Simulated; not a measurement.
**CsCl-type TlI (high-temperature phase)**

Level of theory: PBE-D3(BJ) (PAW).

Settings: plane-wave cutoff 520 eV, scalar-relativistic PAW data made under PBE.

Cell (relaxed at this level):

```xyz
2
Lattice="4.1890 0.0000 0.0000 0.0000 4.1890 0.0000 0.0000 0.0000 4.1890" Properties=species:S:1:pos:R:3 pbc="T T T"
Tl     0.0000     0.0000     0.0000
I      2.0945     2.0945     2.0945
```

```yaml
volume_per_atom: 36.75 Å³/atom
equilibrium_lattice_constant_a: 4.189 Å
```

Spin–orbit coupling is not included; it can shift volumes and moduli of such heavy elements.

Computed values are for the static lattice.

Computing time: around 20 core-seconds (rough).
